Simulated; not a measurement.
# WS2 under a change: electrons 1.0×10^22 cm⁻³

Consider WS2 (space group P6_3/mmc, No. 194; a = 3.1540 Å, c = 12.1415 Å; layered, stacked along the Cartesian z axis).

It is then changed as follows: electron doping at 1.0×10^22 cm⁻³ (1.05 per cell), with a uniform compensating background at fixed cell and a 300 K Fermi–Dirac width.

Computed with Kohn–Sham DFT with the PBE-D3(BJ) functional, run with PAW and 420 eV plane waves, scalar-relativistic without spin-orbit coupling. Γ-centred 17×17×4 mesh, Fermi–Dirac width 0.0259 eV.

| quantity | base | changed | shift |
|---|---|---|---|
| gap between the host's bands | 0.88 eV | 0.80 eV | -0.08 eV |
| gap character | indirect, Γ → K–Γ (47 % along) | indirect, Γ → K–Γ (47 % along) | – |
| largest internal atomic displacement | – | 0.033 Å | – |
| Fermi level relative to the doped band's edge (positive inside the band; to 0.05 eV) | – | +0.80 eV | – |

Cost of the whole job for the changed cell (relaxation, final SCF and bands): very roughly 80 core-seconds.

Charged cell with a jellium background: band edges are those of the host's band count, energies are not comparable with the neutral cell, and many-body gap narrowing is missing. Spin-orbit coupling, missing from the scalar runs, can matter with W. Stability against distortions was not tested.
